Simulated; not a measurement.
Take an 8-atom supercell of SnTe in the rock salt structure (space group Fm-3m, No. 225; a = 6.2889 Å) at its relaxed geometry as the base.

All numbers come from plane-wave PAW DFT at the PBEsol level (unnamed code 420 eV), no spin-orbit coupling, earlier PAW set.

One neutral defect a cell, atoms relaxed at fixed cell.

One change was made to it. Results:

The pressure goes from zero to -1.4 GPa; the largest displacement of a host atom from its site in the perfect cell amounts to 0.82 Å.

Question: Which of these changes matches the shifts?
A. C on a Te site, symmetric start
B. Sn vacancy
C. O on a Te site

Answer: B, Sn vacancy. For comparison, the pressure in the other runs: O on a Te site gives -0.4 GPa; C on a Te site, symmetric start gives -4.3 GPa.

In so small a cell the defect repeats every few ångströms: this is an ordered compound, not a dilute defect. Defects with a symmetric start kept the site's symmetry and may sit on a saddle; the others started slightly shaken. Starting moments died away, wholly or in part, for Sn vacancy and O on a Te site; another magnetic solution may exist.
